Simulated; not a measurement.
# CsPbBr3: response to strain

Consider CsPbBr3 in the cubic perovskite structure (space group Pm-3m, No. 221; a = 6.003 Å). Axes: x, y, z lie along the cube axes.

Strains are applied to the cell and any free atomic positions relax.

Level of theory: PBE, PAW, 420 eV (scalar-relativistic without spin-orbit coupling).

Candidates:
(a) isotropic strain −4.86 %
(b) tensor shear ε_yz = +0.86 %
(c) uniaxial strain ε_xx = +4.18 %

Notes on the quantities. energy relative to the base: free energy F.

Q: Order them by energy relative to the base, lowest first.

A: (b) tensor shear ε_yz = +0.86 % (+0.2 meV/atom), (c) uniaxial strain ε_xx = +4.18 % (+8.5 meV/atom), (a) isotropic strain −4.86 % (+64 meV/atom)

Stability against distortions was not tested. Many cubic perovskites are stable only at high temperature; tilts and polar distortions were not tested. This is not the structure that CsPbBr3 has at room temperature and ambient pressure.
